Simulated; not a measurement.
The parent structure is FeAs2 (space group Pnnm, No. 58; a = 5.244 Å, b = 5.906 Å, c = 2.841 Å; non-magnetic).

All numbers come from PBEsol, no spin-orbit coupling.

Base values:

```
Item                  Result
-------------------  -------
Smallest direct gap  0.52 eV
```

The change: every lattice vector is stretched by 4.97 %; the atoms relax in the strained cell.

### Question
Predict the new largest internal atomic displacement and smallest direct gap.

### Answer
The largest internal atomic displacement comes out as 0.023 Å; the smallest direct gap falls by 0.142 eV, from 0.52 eV to 0.37 eV.

Whether these cells are dynamically stable was not tested. Seeded moments were not kept for the base. All final runs are without spin polarisation.
